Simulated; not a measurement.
## A computed series for MgB2: response to strain

Consider MgB2 (space group P6/mmm, No. 191; a = 3.075 Å, c = 3.525 Å; relaxed with 0.1 eV smearing).

Strains are applied to the cell and any free atomic positions relax.

Level of theory: PBE/PAW, scalar-relativistic without spin-orbit coupling.

Notes on the quantities. energy relative to the base: free energy F.

```json
[
 {"isotropic strain (%)": "-3", "energy relative to the base (meV/atom)": "40.1"},
 {"isotropic strain (%)": "-2.5", "energy relative to the base (meV/atom)": "27.5"},
 {"isotropic strain (%)": "-2", "energy relative to the base (meV/atom)": "17.3"},
 {"isotropic strain (%)": "-1", "energy relative to the base (meV/atom)": "4.2"},
 {"isotropic strain (%)": "-0.5", "energy relative to the base (meV/atom)": "?"},
 {"isotropic strain (%)": "0", "energy relative to the base (meV/atom)": "0.0"},
 {"isotropic strain (%)": "0.5", "energy relative to the base (meV/atom)": "1.0"},
 {"isotropic strain (%)": "1", "energy relative to the base (meV/atom)": "4.0"},
 {"isotropic strain (%)": "2", "energy relative to the base (meV/atom)": "15.6"}
]
```

Problem. Fit ΔE = Aε² + Bε³ (ε in %) to the rows shown and predict the withheld row.

Solution. Least squares on the printed values gives A = 4.12 and B = -0.11 meV/atom (largest residual 0.1 meV/atom); this predicts 1.0 meV/atom, and the run gives 1.0 meV/atom, in agreement.

No phonon test of stability was made. All final runs are without spin polarisation.
